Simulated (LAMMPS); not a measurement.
LAMMPS 22 Jul 2025, classical MD, EAM (NiAlH_jea.eam.alloy): NiAl, 1458 atoms.

```
Item                                                                                     Result
-----------------------------------------------  ----------------------------------------------
task                                                                                    MD, nve
potential                                                              EAM, NiAlH_jea.eam.alloy
copies of the repeat unit                                                                 9×9×9
shape (slab and sphere leave vacuum in the box)                                            bulk
steps                                                                                      2000
timestep                                                                                   2 fs
thermo                                                                                       50
newton                                                                             on (default)
atom_modify sort (bins of 2 Å where set)                                         1000 (default)
comm_style                                                                      brick (default)
box                                                                        26.0 × 26.0 × 26.0 Å
start                                            generated B2 lattice, warmed in an untimed run
```

All runs start from one configuration, warmed at this fixed volume for 1000 steps under a thermostat at 100 K. The run at a skin of 2 Å has a mean temperature of 99.4 K and a mean pressure of -3.7 GPa.

Each setting ran once; only counts and results are compared.

With neigh_modify every 1 delay 0 check yes, skins of 0.1, 0.3, 0.5, 1, 1.5, 2, 3 Å were run. Further schedules:
- skin 0.3 Å, every 20 delay 0 check no
- skin 1 Å, every 1 delay 10 check yes
- skin 0.3 Å, every 10 delay 0 check yes
- skin 1 Å, every 10 delay 0 check yes
- skin 2 Å, every 100 delay 0 check no
- skin 2 Å, every 10 delay 0 check yes
- skin 0.3 Å, every 100 delay 0 check no

A schedule rebuilds too seldom if it shows a dangerous build, rebuilds less often than the check at every step does at that skin, or fails.

Q: Name the settings that rebuild less often than the motion of the atoms asks.

A: With the check at every step the rebuilds are 498 at 0.1 Å, 165 at 0.3 Å, 64 at 0.5 Å, 0 at 1 Å, 0 at 1.5 Å, 0 at 2 Å, 0 at 3 Å. Too seldom: skin 0.3 Å, every 20 delay 0 check no; skin 0.3 Å, every 10 delay 0 check yes; skin 0.3 Å, every 100 delay 0 check no.

```csv
setting,rebuilds,dangerous builds,list entries an atom,change of the total energy (meV/atom)
"skin 0.1 Å, every 1 delay 0 check yes",498,—,30.0,−0.0012
"skin 0.3 Å, every 1 delay 0 check yes",165,—,32.0,−0.0012
"skin 0.5 Å, every 1 delay 0 check yes",64,—,32.1,−0.0012
"skin 1 Å, every 1 delay 0 check yes",0,—,56.0,−0.0012
"skin 1.5 Å, every 1 delay 0 check yes",0,—,66.9,−0.0012
"skin 2 Å, every 1 delay 0 check yes",0,—,83.9,−0.0012
"skin 3 Å, every 1 delay 0 check yes",0,—,120,−0.0012
"skin 0.3 Å, every 20 delay 0 check no",100,not counted,32.0,−0.0012
"skin 1 Å, every 1 delay 10 check yes",0,0,56.0,−0.0012
"skin 0.3 Å, every 10 delay 0 check yes",103,7,32.0,−0.0012
"skin 1 Å, every 10 delay 0 check yes",0,0,56.0,−0.0012
"skin 2 Å, every 100 delay 0 check no",20,not counted,83.9,−0.0012
"skin 2 Å, every 10 delay 0 check yes",0,0,83.9,−0.0012
"skin 0.3 Å, every 100 delay 0 check no",20,not counted,32.0,−0.0012
```

Where the energy changes as in the checked runs, the late rebuilds cost nothing that shows in this run. List entries are as LAMMPS prints them (Ave neighs/atom).
